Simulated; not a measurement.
Starting structure for F on the 1x1 (110) surface of 3C silicon carbide (cut with top plane C + Si), one in a 2x2 cell, started at the site 'over C at depth 1.5 Å'.

```
CELL_PARAMETERS angstrom
      6.19426     0.00000     0.00000
      0.00000     8.76000     0.00000
      0.00000     0.00000    27.00000
ATOMIC_POSITIONS crystal
  C  0.00000 0.36841 0.35704
  C  0.00000 0.86841 0.35704
  C  0.50000 0.36841 0.35704
  C  0.50000 0.86841 0.35704
  Si 0.25000 0.27125 0.36602
  Si 0.25000 0.77125 0.36602
  Si 0.75000 0.27125 0.36602
  Si 0.75000 0.77125 0.36602
  C  0.25000 0.11854 0.41341
  C  0.25000 0.61854 0.41341
  C  0.75000 0.11854 0.41341
  C  0.75000 0.61854 0.41341
  Si 0.00000 0.99658 0.41191
  Si 0.00000 0.49658 0.41191
  Si 0.50000 0.99658 0.41191
  Si 0.50000 0.49658 0.41191
  C  0.00000 0.37268 0.47117
  C  0.00000 0.87268 0.47117
  C  0.50000 0.37268 0.47117
  C  0.50000 0.87268 0.47117
  Si 0.25000 0.24764 0.47189
  Si 0.25000 0.74764 0.47189
  Si 0.75000 0.24764 0.47189
  Si 0.75000 0.74764 0.47189
  C  0.25000 0.12267 0.52883
  C  0.25000 0.62267 0.52883
  C  0.75000 0.12267 0.52883
  C  0.75000 0.62267 0.52883
  Si 0.00000 0.99762 0.52811
  Si 0.00000 0.49762 0.52811
  Si 0.50000 0.99762 0.52811
  Si 0.50000 0.49762 0.52811
  C  0.00000 0.36850 0.58659
  C  0.00000 0.86850 0.58659
  C  0.50000 0.36850 0.58659
  C  0.50000 0.86850 0.58659
  Si 0.25000 0.24654 0.58809
  Si 0.25000 0.74654 0.58809
  Si 0.75000 0.24654 0.58809
  Si 0.75000 0.74654 0.58809
  C  0.25000 0.11836 0.64296
  C  0.25000 0.61836 0.64296
  C  0.75000 0.11836 0.64296
  C  0.75000 0.61836 0.64296
  Si 0.00000 0.02120 0.63398
  Si 0.00000 0.52120 0.63398
  Si 0.50000 0.02120 0.63398
  Si 0.50000 0.52120 0.63398
  F  0.00000 0.36850 0.67407
```

Method: PBE (plane waves to 420 eV, PAW).

Set-up: 49 atoms, 7.7 Å thick at the start under the adsorbate (thin: gaps and levels are the slab's own); mesh 3x3x1; 0.01 eV smearing; dipole correction on; 24 atoms held, the rest relaxed; held to the start's symmetry, so lower structures may exist; spin-polarised, no spin-orbit, no U, no dispersion correction. Held atoms (counted from 1): 1, 2, 3, 4, 5, 6, 7, 8, 9, 10, 11, 12, 13, 14, 15, 16, 17, 18, 19, 20, 21, 22, 23, 24.

Problem. Which atoms move most when this structure relaxes, how far, and what energy is gained?

Solution. the energy falls by 1.36 eV. At the end it is bonded to Si. In PBE it is, or lies within 0.03 eV of, the lowest of the starts that converged. Moves over a fifth of the largest (Å, atoms counted from 1):

```csv
atom,Δx,Δy,Δz
F49,0.00,0.33,0.58
Si46,0.00,-0.16,0.30
```

Path of the relaxation:

```json
[
 {"step": "1", "E − E_final (eV)": "1.357"},
 {"step": "2", "E − E_final (eV)": "0.506"},
 {"step": "3", "E − E_final (eV)": "0.106"},
 {"step": "4", "E − E_final (eV)": "0.026"},
 {"step": "5", "E − E_final (eV)": "0.001"},
 {"step": "6", "E − E_final (eV)": "0.000"}
]
```
